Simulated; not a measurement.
## MgF2 under a change: pressure 50 GPa

The parent structure is MgF2 in the rutile structure (space group P4_2/mnm, No. 136; a = 4.626 Å, c = 3.049 Å).

Perturbation: a hydrostatic pressure of 50 GPa.

Method: Kohn–Sham DFT with the r2SCAN functional, run with PAW and 500 eV plane waves, no SOC, earlier PAW set. k-mesh 7×7×11 (Γ-centred); smearing 0.05 eV (Fermi–Dirac).

```tsv
quantity	base	changed	shift
volume per atom	10.88 Å³	8.33 Å³	-2.55 Å³
lattice parameter a	4.626 Å	4.213 Å	-0.413 Å
c/a ratio	0.659	0.668	+0.009
shortest interatomic distance	1.982 Å	1.790 Å	-0.1913 Å
enthalpy H = E + PV relative to the base's energy	–	+2.91 eV/atom	–
band gap	8.06 eV	10.15 eV	+2.09 eV
gap character	direct at Γ	direct at Γ	–
width of the top valence band	0.86 eV	1.22 eV	+0.366 eV
valence-band top at Γ (three highest levels, from the VBM)	0.00, -0.32, -0.32 eV	0.00, -0.34, -0.34 eV	–
```

Load acts through the strain it causes; cell and atoms are relaxed under it. Stability against distortions was not tested. The 50 GPa column is for MgF2 kept in the rutile structure, which the real compound leaves for denser phases well below this pressure; those phases were not computed.
